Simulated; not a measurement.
Abridged output:

```
Relaxation: its limit of steps is 50 (relax.max_steps)
Pseudopotential: W, paw, valence charge 14
Crystal: 1 atoms, lattice volume = 15.014 Å³
Basis set: ecut = 420 eV, 289 PW (Γ), exchange–correlation on 48×48×40 points (8 copies of the dense FFT grid, shifted against one another)
Bands: 11, of which v1, the nominal top of the filled ones, is band 7 counted from 1 (6 counted from 0)
Symmetry: 16 space group operations
k-points: 1800 of 24389
Functional: x = pbe(κ = 0.804, μ = 0.2195149727645171), c = pbe(β = 0.06672455060314922)
SCF iter   1: F=—  HF=-10384.693290 eV  |F-HF|=—  |Δ(HF+E_count)|=         —  Δρ=2.84e-3  dr2=4.75e-4  ethr=1.77e-3  ⟨swp⟩=5.0  Hψ=104132  notcnv=0
SCF iter   2: F=—  HF=-10384.692972 eV  |F-HF|=—  |Δ(HF+E_count)|=   3.18e-4  Δρ=1.35e-3  dr2=8.47e-5  ethr=3.39e-6  ⟨swp⟩=2.0  Hψ=39790  notcnv=0
SCF 1 converged in 6 iterations: F = -10384.692997 eV  dr2 = 2.65e-10
relax step   1: F+E_penalty+E_count = -10384.69299716 eV  Δ(F+E_penalty+E_count) = +0.000e0 eV  max|allowed force component| = 0.000e0 eV/Å  Δτ_max = 0.0000 Å  P = +26.156 GPa  Ω = 15.014 Å³  fix = [a, b, gamma]  reactions: a +33.982, b +33.982 GPa  (6 SCF iters, dr2 threshold 1.00e-7 eV, accepted)
[... steps on the carried basis left out ...]
relax step   5: F+E_penalty+E_count = -10384.70317405 eV  Δ(F+E_penalty+E_count) = -3.129e-7 eV  max|allowed force component| = 0.000e0 eV/Å  Δτ_max = 0.0000 Å  P = +18.304 GPa  Ω = 15.341 Å³  energy of the carried Pulay correction = -1.752e-4 eV  fix = [a, b, gamma]  reactions: a +27.456, b +27.456 GPa  (3 SCF iters, dr2 threshold 5.98e-10 eV, accepted)
Crystal: 1 atoms, lattice volume = 15.341 Å³
SCF iter   1: F=—  HF=-10384.703344 eV  |F-HF|=—  |Δ(HF+E_count)|=         —  Δρ=1.55e-4  dr2=1.90e-7  ethr=5.05e-8  ⟨swp⟩=3.0  Hψ=159667  notcnv=0
SCF iter   2: F=—  HF=-10384.703347 eV  |F-HF|=—  |Δ(HF+E_count)|=   3.46e-6  Δρ=7.69e-5  dr2=4.33e-8  ethr=1.36e-9  ⟨swp⟩=1.3  Hψ=22344  notcnv=0
SCF 6 converged in 6 iterations: F = -10384.703348 eV  dr2 = 4.48e-15
SCF converged after 6 iterations
Free energy (F): -10384.703348 eV
Internal energy: -10384.686416 eV  (E = F + TS)
E sigma→0 (E₀):  -10384.694882 eV
Entropy (-TS):   -0.016933 eV (-16.933 meV/atom)
Fermi energy:    23.471878 eV
--- Forces (eV/Å), atoms counted from 1 ---
  atom   1  W     -0.00000000    -0.00000000     0.00000000
--- Stress (GPa, compression-positive) ---
       27.450716      -0.000000       0.000000
       -0.000000      27.450716       0.000000
        0.000000       0.000000      -0.003278
  P = ⅓ Tr σ = 18.2994 GPa (182.994 kbar)
--- Relaxed structure (5 steps of the walk, 4 accepted, 1 SCFs on fresh bases) ---
  cell:  # Å, volume = 15.3408 Å³
    - [3.0360705746, 0.0, 0.0]
    - [0.0, 3.0360705746, 0.0]
    - [1.5180352873, -1.5180352873, 1.6642707629245408]
  atoms:
    - { symbol: W, position: [0.0, 0.0, 0.0] }
```

What was computed, and what are the main results?

W, 1 atom in the cell, with the program, PBE, PAW, cutoff 420 eV, no SOC. The last SCF converged to F = -10384.703348 eV, or -10384.7033 eV per atom, at a pressure of 18.30 GPa. The total energy compares only with runs of the same code, potentials and settings.

The cells carry an imposed strain or load. No phonon test of stability was made. All final runs are without spin polarisation. The cell was made from W in the bcc (W type) structure (space group Im-3m, No. 229) by this change: biaxial strain −4.64 %, plane normal [001], relaxed out of plane.

Keys are those of the program.
